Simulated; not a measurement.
Consider a 24-atom cell of Ti(Si,Ge)2 started in the TiSi2 (C54) type structure, site fractions Si 0.125, Ge 0.875, short-range order -0.14 among the nearest mixed sites of the first mixed sublattice (0 is random, a negative value favours unlike neighbours), space group C2 at the end. Its start:

```xyz
24
Lattice="-5.0322 4.3079 -4.4292 5.0322 4.3079 4.4292 5.0279 4.3079 -4.4242" Properties=species:S:1:pos:R:3 pbc="T T T"
Ti    -2.5172     4.2931    -4.4279
Ti     5.0351     4.2958     0.0135
Ti     2.5129     4.3068    -4.4255
Ti    -0.0051     4.2958    -0.0111
Ti    -1.2490     6.4468    -2.2158
Ti     1.2468     2.1390    -2.2109
Ti     3.7578     6.4633    -2.2063
Ti     1.2680     6.4633    -6.6447
Ge     2.5150     2.8599     0.0012
Ge     4.9690     7.1920     0.0519
Ge     2.5129     7.2112    -4.4255
Ge     0.0611     7.1920    -0.0494
Ge     2.5150     5.7413     0.0012
Ge     0.0051     5.7576    -4.4395
Ge     2.5129    10.0801    -4.4255
Ge    -0.0073     1.4498     0.0128
Si     1.2774     7.9172    -2.2245
Ge     3.7844     3.5842    -2.2208
Ge     6.2736     7.8920    -2.2009
Si    -1.2796     3.6093    -2.2022
Ge     1.2169     5.0294    -2.2259
Ge     3.7194     9.3010    -2.2277
Ge     1.3063     9.3010    -6.6233
Ge     3.8132     5.0294     2.2284
```

The mixing enthalpy is taken against the end members in the TiSi2 (C54) type type (which need not be the stable form of every end member), relaxed in the same cell and mesh.

Level of theory: PBE (plane waves to 420 eV, PAW). Scalar-relativistic, without spin–orbit coupling; the runs are not spin-polarised. Its k-point mesh 5×5×5, Fermi–Dirac width 0.05 eV.

```
end member  weight  volume per atom (Å³)
----------  ------  --------------------
TiSi2        0.125                 14.18
TiGe2        0.875                 16.16
```

Predict the alloy's volume, bond lengths and mixing enthalpy.


```
Item                                                                                                    Value
----------------------------------------------------------  -------------------------------------------------
volume per atom                                                                                      15.91 Å³
Ge–Ti bonds (within 1.22 times the sum of covalent radii)        2.788 Å on average, from 2.622 to 2.951 (70)
Si–Ti bonds (within 1.22 times the sum of covalent radii)        2.775 Å on average, from 2.611 to 2.902 (10)
mixing enthalpy per site of the mixed sublattice                                                       14 meV
departure of the mean lattice parameter from Vegard's line  under 0.15 %, inside the noise of the relaxations
```
